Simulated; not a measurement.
Substrate model: beta-cristobalite SiO2(111) with single silanols, 2x2 cell, lowest Si atoms H-capped and held; cell 10.3 x 10.3 Å at 60°; in-plane lattice constant set by hand; about 7 Å thick over the host's atoms, 24 atoms held. Method: PBE-D3(BJ) (plane waves to 420 eV, PAW). k mesh 1 x 1 x 1. The slab states were run without spin polarisation. A thicker slab, a larger cell or a denser mesh can move such energies by a tenth of an eV or more. No zero-point or entropy terms are included. Each state was relaxed from one prepared geometry.

One SiF4 a cell is brought to beta-cristobalite SiO2(111) with single silanols. Relaxed result near the molecule:

```
atom     x (Å)   y (Å)   z (Å)
------  ------  ------  ------
O(28)   11.139   5.171   7.463
O(48)   10.005  -0.357   9.165
H(49)    9.957   0.383   9.789
O(50)    7.695   4.205   9.233
H(51)    6.959   3.788   9.704
O(52)   12.865   4.155   9.224
H(53)   13.184   4.880   9.781
H(55)    9.429   8.120   9.500
Si(a0)  10.118   3.880  10.994
F(a1)    8.821   3.694  11.879
F(a2)   11.365   3.721  11.954
F(a3)   10.174   2.724   9.916
F(a4)   10.158   5.327  10.373
```

Task: What is the adsorption energy against the free SiF4 and the slab before, and how much of it is dispersion?

Result: -0.38 eV (negative: bound); the D3 term gives -0.25 eV of it. Its closest contacts to the rest of the cell: F(a3)...H(49) 2.35 Å, F(a1)...H(51) 2.86 Å, F(a1)...O(50) 2.92 Å.

The cristobalite slab is an idealised model of a hydroxylated silica surface, not a relaxed bulk phase.
